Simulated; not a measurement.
## Energy of HgSe (space group No. 187) less that of zinc-blende HgSe, by level of theory

The phase in space group No. 187 is a hypothetical HgSe crystal of the tungsten carbide (WC) type. No measured value is used here.

Question: Put these levels in order of the energy of HgSe (space group No. 187) less that of zinc-blende HgSe that they give for HgSe, smallest first: PBE, PBE-D3(BJ), PBEsol.

Answer: PBE-D3(BJ) (245 meV/atom), PBEsol (272 meV/atom), PBE (322 meV/atom)

Density-functional levels without +SOC have no spin–orbit coupling. Each level is taken at its own relaxed cell. The program's density-functional and Hartree–Fock values are scalar-relativistic unless marked +SOC, with PAW data made under PBE.
